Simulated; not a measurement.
Start of a relaxation of zinc blende ZnS, (110) cell, strained to BeSe (held in plane at the lattice of BeSe):

```
CELL_PARAMETERS angstrom
      3.66152     0.00000     0.00000
      0.00000     5.17795     0.00000
      0.00000     0.00000     3.98596
ATOMIC_POSITIONS crystal
  Zn 0.00000 0.00000 0.00000
  S  0.50000 0.25000 0.00000
  Zn 0.50000 0.50000 0.50000
  S  0.00000 0.75000 0.50000
```

Computed with PBE (plane waves to 420 eV, PAW). Spin–orbit coupling is left out. Its k-point mesh 9×6×8, Fermi–Dirac width 0.01 eV.

Held fixed: cell quantities a, b, angles; free forces relaxed under 0.01 eV/Å.

**Question.** What does it relax into, and how much energy is released?

**Answer.** The energy falls by 0.057 eV, and the end has space group Imm2, which the start had and the run cannot lower.

```
CELL_PARAMETERS angstrom
      3.66152     0.00000     0.00000
      0.00000     5.17795     0.00000
      0.00000     0.00000     4.00358
ATOMIC_POSITIONS crystal
  Zn 0.00000 0.99073 0.00000
  S  0.50000 0.25927 0.00000
  Zn 0.50000 0.49073 0.50000
  S  0.00000 0.75927 0.50000
```
